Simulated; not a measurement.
H on the 1x1 (100) surface of cubic SrVO3 (cut with top plane O + Sr), one in a 2x2 cell: adsorption energies (eV for each) against ½ H2(g) (plane waves, PAW). Structures relaxed with PBE; the other functionals are single points on them, with slab and gas at the same level. No dispersion, zero-point or thermal terms. Rows are starts at which the adsorbate stayed; left out, since it moved away, changed or didn't bind there, or the run didn't converge: bridge O-Sr (span 2.7 Å).

Model: 49-atom slab, 7.8 Å thick at the start under the adsorbate (thin: gaps and levels are the slab's own), 4x4x1 mesh, Fermi-Dirac 0.1 eV, dipole correction, 20 atoms held, the rest relaxed; each run with such symmetry as its start has; no spin, no spin-orbit, no U, no dispersion correction.

```json
[
 {"site": "top O", "PBE": "0.04", "RPBE": "0.03", "r2SCAN": "?"},
 {"site": "top Sr", "PBE": "1.14", "RPBE": "1.05", "r2SCAN": "?"},
 {"site": "hollow O-O-Sr-Sr over O at depth 2.0 Å", "PBE": "0.86", "RPBE": "0.83", "r2SCAN": "?"}
]
```

Task: What belongs in the gaps?

Result: 
- top O, r2SCAN: 0.15
- top Sr, r2SCAN: 1.12
- hollow O-O-Sr-Sr over O at depth 2.0 Å, r2SCAN: 0.84

RPBE moves the energies by -0.05 eV on average against PBE and puts 'top O' lowest, as PBE does. r2SCAN moves the energies by 0.02 eV on average against PBE and puts 'top O' lowest, as PBE does.

The program is a quantum-chemistry and plane-wave code.
